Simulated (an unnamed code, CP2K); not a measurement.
An unnamed-code input for a self-consistent single point of LiCd3 (P6_3/mmc, 8 atoms in the cell) (DFT, LDA (PW92), plane waves, PAW files made with PBE):

Unnamed-code input:
```yaml
# LiCd3
crystal:
  lattice:
    - [6.110130, 0.000000, 0.000000]
    - [-3.055065, 5.291528, 0.000000]
    - [0.000000, 0.000000, 4.849240]
  atoms:
    - { symbol: Li, position: [0.666667, 0.333333, 0.250000] }
    - { symbol: Li, position: [0.333333, 0.666667, 0.750000] }
    - { symbol: Cd, position: [0.830120, 0.169880, 0.750000] }
    - { symbol: Cd, position: [0.169880, 0.830120, 0.250000] }
    - { symbol: Cd, position: [0.660240, 0.830120, 0.250000] }
    - { symbol: Cd, position: [0.339760, 0.169880, 0.750000] }
    - { symbol: Cd, position: [0.830120, 0.660240, 0.750000] }
    - { symbol: Cd, position: [0.169880, 0.339760, 0.250000] }
basis:
  ecutwfc: 30.9 Ry
kpoints:
  mp_grid:
    grid: [4, 4, 5]
hamiltonian:
  xc: lda
  pseudopotentials:
    paw: { folder: ./paw }
    kind: paw
scf:
  occupations:
    method: fermi_dirac
    width: 0.01 Ry
output:
  forces: true
  eigenvalues: true
  stress: true
```

Question: Translate this input to CP2K.

Answer: This is the input that was run; spellings and numerical settings could be chosen otherwise.

```
&GLOBAL
  PROJECT licd3
  RUN_TYPE ENERGY_FORCE
  PRINT_LEVEL LOW
&END GLOBAL
&FORCE_EVAL
  METHOD Quickstep
  STRESS_TENSOR ANALYTICAL
  &DFT
    BASIS_SET_FILE_NAME BASIS_MOLOPT
    POTENTIAL_FILE_NAME GTH_POTENTIALS
    &QS
      METHOD GPW
      EPS_DEFAULT 1E-10
    &END QS
    &MGRID
      CUTOFF 500
      REL_CUTOFF 50
      NGRIDS 5
    &END MGRID
    &SCF
      SCF_GUESS ATOMIC
      EPS_SCF 1E-7
      MAX_SCF 100
      ADDED_MOS 13
      &DIAGONALIZATION
        ALGORITHM STANDARD
      &END DIAGONALIZATION
      &MIXING
        METHOD BROYDEN_MIXING
        ALPHA 0.3
        NBUFFER 10
      &END MIXING
      &SMEAR ON
        METHOD FERMI_DIRAC
        ELECTRONIC_TEMPERATURE [K] 1578.21
      &END SMEAR
    &END SCF
    &KPOINTS
      SCHEME MONKHORST-PACK 4 4 5
      GAMMA_CENTERED T
    &END KPOINTS
    &XC
      &XC_FUNCTIONAL PADE
      &END XC_FUNCTIONAL
    &END XC
    &PRINT
      &MO
        EIGENVALUES T
        OCCUPATION_NUMBERS T
        NDIGITS 8
        FILENAME mo
        &EACH
          QS_SCF 0
        &END EACH
        ADD_LAST NUMERIC
      &END MO
      &MULLIKEN OFF
      &END MULLIKEN
    &END PRINT
  &END DFT
  &SUBSYS
    &CELL
      ABC 6.11013000 6.11013017 4.84924000
      ALPHA_BETA_GAMMA 90.00000000 90.00000000 119.99999906
      PERIODIC XYZ
    &END CELL
    &COORD
      SCALED
      Li       0.66666700     0.33333300     0.25000000
      Li       0.33333300     0.66666700     0.75000000
      Cd       0.83012000     0.16988000     0.75000000
      Cd       0.16988000     0.83012000     0.25000000
      Cd       0.66024000     0.83012000     0.25000000
      Cd       0.33976000     0.16988000     0.75000000
      Cd       0.83012000     0.66024000     0.75000000
      Cd       0.16988000     0.33976000     0.25000000
    &END COORD
    &KIND Li
      BASIS_SET DZVP-MOLOPT-SR-GTH-q3
      POTENTIAL GTH-PADE-q3
    &END KIND
    &KIND Cd
      BASIS_SET DZVP-MOLOPT-SR-GTH-q12
      POTENTIAL GTH-PADE-q12
    &END KIND
  &END SUBSYS
  &PRINT
    &FORCES ON
    &END FORCES
    &STRESS_TENSOR ON
    &END STRESS_TENSOR
  &END PRINT
&END FORCE_EVAL
```

Basis settings and potentials, where a program has them, do not carry over. This input uses DFT LDA (Pade form), GPW, DZVP-MOLOPT-SR-GTH basis, GTH-PADE potentials (GTH_POTENTIALS). LDA parametrisations can differ slightly between programs. The width in Ry is rounded to four decimals.

The starting cell comes from a database of computed structures (which also holds hypothetical and non-ambient phases and stackings), without a prior relaxation at this level.
